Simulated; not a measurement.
Level of theory: PBE (plane waves to 420 eV, PAW).

Electrostatic potential energy of an electron, averaged over planes parallel to the surface, in eV from the Fermi level, for F on the unreconstructed (101) (indexed on the two-atom tetragonal cell) surface of TiAl (top plane Al + Ti), one in a 1x1 cell, started at the site 'top Ti':

(z (Å), V (eV)): (5.20, 4.27); (5.49, 4.27); (5.78, 4.27); (6.07, 4.26); (6.36, 4.25); (6.64, 4.22); (6.93, 4.16); (7.22, 4.05); (7.51, 3.83); (7.80, 3.40); (8.09, 2.56); (8.38, 0.97); (8.67, -2.06); (8.96, -6.29); (9.24, -9.13); (9.53, -10.16); (9.82, -9.45); (10.11, -6.44); (10.40, -2.19); (10.69, -0.45); (10.98, -2.17); (11.27, -6.36); (11.56, -9.35); (11.84, -10.31); (12.13, -9.46); (12.42, -6.44); (12.71, -2.15); (13.00, -0.40); (13.29, -2.04); (13.58, -6.28); (13.87, -9.35); (14.16, -10.32); (14.44, -9.49); (14.73, -6.58); (15.02, -2.35); (15.31, -0.51); (15.60, -1.88); (15.89, -5.38); (16.18, -8.57); (16.47, -10.26); (16.76, -10.25); (17.04, -7.81); (17.33, -3.22); (17.62, 0.36); (17.91, 0.31); (18.20, -0.04); (18.49, 0.96); (18.78, 3.39); (19.07, 5.45); (19.36, 5.80); (19.64, 5.92); (19.93, 5.96); (20.22, 5.97); (20.51, 5.98); (20.80, 5.98); (21.09, 5.98); (21.38, 5.98); (21.67, 5.98); (21.96, 5.98); (22.24, 5.98); (22.53, 5.98)

Model: 9-atom slab, 7.1 Å thick at the start under the adsorbate (thin: gaps and levels are the slab's own), 10x6x1 mesh, Fermi-Dirac 0.1 eV, dipole correction, 4 atoms held, the rest relaxed; symmetry of the start imposed; no spin, no spin-orbit, no U, no dispersion correction.

Q: The surface cell has an area of 13.99 Å². What dipole along the normal does the step between the two vacuum levels imply?

A: the top vacuum level lies 1.70 eV above the bottom one; p = −ε₀ A ΔV/e gives -0.132 e·Å a cell.
